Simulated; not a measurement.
A self-consistent single point of LaCoSi3 (I4mm, 5 atoms in the cell) with the unnamed code.

Level of theory: PBEsol with spin-orbit coupling, PAW files made with PBE (plane waves; the unnamed code).

```
CELL_PARAMETERS angstrom
     -2.05600     2.05600     4.75963
      2.05600    -2.05600     4.75963
      2.05600     2.05600    -4.75963
ATOMIC_POSITIONS crystal
  La 0.00496 0.00496 0.00000
  Co 0.66193 0.66193 0.00000
  Si 0.42530 0.42530 0.00000
  Si 0.26141 0.76141 0.50000
  Si 0.76141 0.26141 0.50000
```

Reference input (self-consistent single point, DFT, PBEsol, plane waves, PAW files made with PBE): kpoints.mp_grid.grid = 8 8 8; hamiltonian.xc = pbesol; hamiltonian.pseudopotentials = {kind: paw} (the program's default PAW files); scf.occupations.method = fermi_dirac; scf.occupations.width = 0.1 eV. This run's input differs from it in these lines:

Unnamed-code input:
```diff
@@ -15,3 +15,6 @@
   xc: pbesol
-  pseudopotentials: { paw: { folder: ./paw }, kind: paw }
+  pseudopotentials: { paw: { folder: ./paw }, kind: paw_fr }
+magnetization:
+  noncollinear: true
+  spin_orbit: true
 scf:
```

Output (repeated stretches shortened):

```
SCF iter   1: F=—  HF=-13129.073709 eV  |F-HF|=—  |Δ(HF+E_count)|=         —  Δρ=6.46e-2  dr2=3.58e0  dr2_m=0.00e0 (ungated)  ethr=3.10e-3  |M|=0.00e0 ∫|m|=0.00e0 μB  |m|>n=0.0e0 m-floor=0.0e0 τ_xc=0.0e0  β_m=0.30  ⟨swp⟩=6.4  Hψ=15930  notcnv=0
all-band conjugate gradients solve this SCF's bands
preconditioner: auto → Kerker (q_TF=auto, 2.428 Å⁻¹)
spin=Noncollinear: Kerker preconditioning applied to the charge; magnetization (m_x, m_y, m_z) channels mix plain (no charge-response kernel on spin).
   [... lines left out ...]
SCF iter  10: F=—  HF=-13128.254469 eV  |F-HF|=—  |Δ(HF+E_count)|=   1.65e-5  Δρ=1.30e-5  dr2=1.21e-7  dr2_m=0.00e0 (ungated)  ethr=1.54e-8  |M|=0.00e0 ∫|m|=0.00e0 μB  |m|>n=0.0e0 m-floor=0.0e0 τ_xc=0.0e0  β_m=0.92  ⟨swp⟩=2.1  Hψ=4838  notcnv=0
SCF iter  11: F=-13128.254469 eV  HF=-13128.254469 eV  |F-HF|=3.59e-8  |Δ(HF+E_count)|=  5.49e-10  Δρ=7.90e-6  dr2=4.00e-8  dr2_m=0.00e0 (ungated)  ethr=2.50e-10  |M|=0.00e0 ∫|m|=0.00e0 μB  |m|>n=0.0e0 m-floor=0.0e0 τ_xc=0.0e0  ⟨swp⟩=10.6  Hψ=15128  notcnv=0
SCF 1 converged in 11 iterations: F = -13128.254469 eV  dr2 = 4.00e-8
Magnetization: |M| = 0.0000 μB,  M = (+0.0000, +0.0000, +0.0000) μB
Absolute magnetization: 0.0000 μB (∫|m|)
  site 0: m = (+0.0000, +0.0000, +0.0000) μB, |m| = 0.0000 μB  (R = 1.24 Å)
  site 1: m = (+0.0000, +0.0000, +0.0000) μB, |m| = 0.0000 μB  (R = 0.93 Å)
  site 2: m = (+0.0000, +0.0000, +0.0000) μB, |m| = 0.0000 μB  (R = 0.93 Å)
  site 3: m = (+0.0000, +0.0000, +0.0000) μB, |m| = 0.0000 μB  (R = 0.93 Å)
  site 4: m = (+0.0000, +0.0000, +0.0000) μB, |m| = 0.0000 μB  (R = 0.93 Å)
Free energy (F): -13128.254469 eV
Internal energy: -13128.190818 eV  (E = F + TS)
E sigma→0 (E₀):  -13128.222643 eV
Entropy (-TS):   -0.063652 eV (-12.730 meV/atom)
Fermi energy:    13.082326 eV
--- Forces (eV/Å), atoms counted from 1 ---
   [... lines left out ...]
  atom   5  Si     0.00000000    -0.00000000    -0.02390544
--- Stress (GPa, compression-positive) ---
        2.321669       0.000000       0.000000
        0.000000       2.321669       0.000000
        0.000000       0.000000       2.208213
  P = ⅓ Tr σ = 2.2839 GPa (22.839 kbar)
  The stress holds the Pulay correction. Without it, at fixed plane waves, as pw.x and ABINIT print it: P = 2.2388 GPa
```

The run converged in 11 iterations. No starting moments were set, so the run was held non-magnetic: the zero moments are imposed and don't test whether the compound is magnetic. Against the reference run the pressure moves little (2.30 to 2.28 GPa) and the largest force hardly changes (0.085 to 0.087 eV/Å).

The starting cell comes from a database of computed structures (which also holds hypothetical and non-ambient phases and stackings), without a prior relaxation at this level. Its lattice was rescaled by a random factor within 2.5 % of one. The unnamed code's pressure includes its estimate of the finite-basis (Pulay) stress.

Cost on one core of a shared machine: roughly 90 s.
